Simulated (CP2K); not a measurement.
**CP2K run on LiAsF6 (R-3, 8 atoms in the cell): self-consistent single point**

Level of theory: PBEsol, GPW, DZVP-MOLOPT-SR-GTH basis, GTH-PBE potentials (GTH_POTENTIALS) run with CP2K.

Input:

```
&GLOBAL
  PROJECT bulk
  RUN_TYPE ENERGY_FORCE
  PRINT_LEVEL LOW
&END GLOBAL
&FORCE_EVAL
  METHOD Quickstep
  STRESS_TENSOR ANALYTICAL
  &DFT
    BASIS_SET_FILE_NAME BASIS_MOLOPT
    POTENTIAL_FILE_NAME GTH_POTENTIALS
    &QS
      METHOD GPW
      EPS_DEFAULT 1E-10
    &END QS
    &MGRID
      CUTOFF 550
      REL_CUTOFF 40
      NGRIDS 5
    &END MGRID
    &SCF
      SCF_GUESS ATOMIC
      EPS_SCF 1E-6
      MAX_SCF 100
      ADDED_MOS 9
      &DIAGONALIZATION
        ALGORITHM STANDARD
      &END DIAGONALIZATION
      &MIXING
        METHOD BROYDEN_MIXING
        ALPHA 0.2
        NBUFFER 12
      &END MIXING
    &END SCF
    &KPOINTS
      SCHEME MONKHORST-PACK 4 4 4
      GAMMA_CENTERED T
    &END KPOINTS
    &XC
      &XC_FUNCTIONAL
        &PBE
          PARAMETRIZATION PBESOL
        &END PBE
      &END XC_FUNCTIONAL
    &END XC
    &PRINT
      &MO
        EIGENVALUES T
        OCCUPATION_NUMBERS T
        NDIGITS 8
        FILENAME mo
        &EACH
          QS_SCF 0
        &END EACH
        ADD_LAST NUMERIC
      &END MO
      &MULLIKEN OFF
      &END MULLIKEN
    &END PRINT
  &END DFT
  &SUBSYS
    &CELL
      A 5.22901600 0.00000000 0.00000000
      B 2.88718300 4.35967600 0.00000000
      C 2.88718300 1.55087200 4.07450300
      PERIODIC XYZ
    &END CELL
    &COORD
      SCALED
      Li       0.50000000     0.50000000     0.50000000
      As       0.00000000     0.00000000     0.00000000
      F        0.88810000     0.64997700     0.22923000
      F        0.11190000     0.35002300     0.77077000
      F        0.22923000     0.88810000     0.64997700
      F        0.77077000     0.11190000     0.35002300
      F        0.64997700     0.22923000     0.88810000
      F        0.35002300     0.77077000     0.11190000
    &END COORD
    &KIND Li
      BASIS_SET DZVP-MOLOPT-SR-GTH-q3
      POTENTIAL GTH-PBE-q3
    &END KIND
    &KIND As
      BASIS_SET DZVP-MOLOPT-SR-GTH-q5
      POTENTIAL GTH-PBE-q5
    &END KIND
    &KIND F
      BASIS_SET DZVP-MOLOPT-SR-GTH-q7
      POTENTIAL GTH-PBE-q7
    &END KIND
  &END SUBSYS
  &PRINT
    &FORCES ON
    &END FORCES
    &STRESS_TENSOR ON
    &END STRESS_TENSOR
  &END PRINT
&END FORCE_EVAL
```

The program printed (abridged):

```
 GLOBAL| Method name                                                        CP2K
 GLOBAL| Project name                                                       bulk
 GLOBAL| Run type                                                   ENERGY_FORCE

 TOTAL NUMBERS AND MAXIMUM NUMBERS

  Total number of            - Atomic kinds:                                   3
                             - Atoms:                                          8
                             - Shell sets:                                     8
                             - Shells:                                        39
                             - Primitive Cartesian functions:                 39
                             - Cartesian basis functions:                    104
                             - Spherical basis functions:                     97

  Maximum angular momentum of- Orbital basis functions:                        2
                             - Local part of the GTH pseudopotential:          6
                             - Non-local part of the GTH pseudopotential:      4

 SCF PARAMETERS         Density guess:                                    ATOMIC
                        max_scf:                                             100
                        max_diis:                                              4
                        eps_scf:                                        1.00E-06
                        eps_diis:                                       1.00E-01
                        eps_eigval:                                     1.00E-05
                        level_shift [a.u.]:                             0.000000
                        added MOs                                         9    0
                        Mixing method:                            BROYDEN_MIXING
                                                charge density mixing in g-space
                        No outer SCF

 Extrapolation method: initial_guess

 Number of electrons:                                                         50
 Number of occupied orbitals:                                                 25
 Number of molecular orbitals:                                                34

 Number of orbital functions:                                                 97
 Number of independent orbital functions:                                     97

 SCF WAVEFUNCTION OPTIMIZATION

  Step     Update method      Time    Convergence         Total energy    Change
     1 NoMix/Diag. 0.20E+00      -     1.06908794      -159.1708348311 -1.59E+02
     2 Broy./Diag. 0.20E+00      -     0.19545671      -153.0033202547  6.17E+00
     3 Broy./Diag. 0.20E+00      -     0.28659469      -157.1182434767 -4.11E+00
     4 Broy./Diag. 0.20E+00      -     0.03531616      -159.4701297125 -2.35E+00
     5 Broy./Diag. 0.20E+00      -     0.03943347      -158.7209918472  7.49E-01
     6 Broy./Diag. 0.20E+00      -     0.01200754      -158.8658557457 -1.45E-01
     7 Broy./Diag. 0.20E+00      -     0.00047355      -158.8785861570 -1.27E-02
     8 Broy./Diag. 0.20E+00      -     0.00032105      -158.8968161623 -1.82E-02
     9 Broy./Diag. 0.20E+00      -     0.00018780      -158.8960470360  7.69E-04
    10 Broy./Diag. 0.20E+00      -     0.00002938      -158.8962951025 -2.48E-04
    11 Broy./Diag. 0.20E+00      -     0.00001669      -158.8960967505  1.98E-04
    12 Broy./Diag. 0.20E+00      -     0.00000356      -158.8961683993 -7.16E-05
    13 Broy./Diag. 0.20E+00      -     0.00000049      -158.8961660943  2.31E-06

  *** SCF run converged in    13 steps ***

  Electronic density on regular grids:        -49.9999999891        0.0000000109
  Core density on regular grids:               49.9999999978       -0.0000000022
  Total charge density on r-space grids:        0.0000000086
  Total charge density g-space grids:           0.0000000086

  Overlap energy of the core charge distribution:               0.00000019416230
  Self energy of the core charge distribution:               -405.78397875360270
  Core Hamiltonian energy:                                    112.09322186846285
  Hartree energy:                                             165.84475844702274
  Exchange-correlation energy:                                -31.05016785032112

  Total energy:                                              -158.89616609427591

 ENERGY| Total FORCE_EVAL ( QS ) energy [hartree]           -158.896164544920339

 FORCES| Atomic forces [hartree/bohr]
 FORCES|   Atom     x               y               z               |f|
 FORCES|      1  1.12140044E-10 -2.30907878E-10  1.88750512E-09   1.90488042E-09
 FORCES|      2  3.11924175E-09 -4.79228725E-09 -1.10015660E-08   1.23987959E-08
 FORCES|      3 -9.44608069E-04 -3.84799586E-03  1.44213240E-03   4.21652729E-03
 FORCES|      4  9.44605034E-04  3.84800160E-03 -1.44212750E-03   4.21653018E-03
 FORCES|      5 -5.39122162E-04 -7.75937114E-04 -4.10925265E-03   4.21647820E-03
 FORCES|      6  5.39122270E-04  7.75937596E-04  4.10925630E-03   4.21648186E-03
 FORCES|      7 -3.72975010E-03  1.82341787E-03  7.36606481E-04   4.21645321E-03
 FORCES|      8  3.72974980E-03 -1.82341876E-03 -7.36605782E-04   4.21645320E-03
 FORCES| Sum     5.62676641E-12  3.05732840E-10  1.32845150E-10
 FORCES| Total atomic force                                       3.33394756E-10

 STRESS| Analytical stress tensor [bar]
 STRESS|                        x                   y                   z
 STRESS|      x        3.00779532854E+04   3.55210615476E+02   2.44750979924E+02
 STRESS|      y        3.55210615476E+02   2.96078168246E+04   1.31468586700E+02
 STRESS|      z        2.44750979924E+02   1.31468586700E+02   2.95075777771E+04
 STRESS| 1/3 Trace                                             2.97311159624E+04
```

The run converged in 13 iterations.

The starting cell comes from a database of computed structures (which also holds hypothetical and non-ambient phases and stackings), without a prior relaxation at this level. Its lattice was rescaled by a random factor within 2.5 % of one. Values carry the incompleteness of an atom-centred basis. The potentials were made for another functional than the one used.
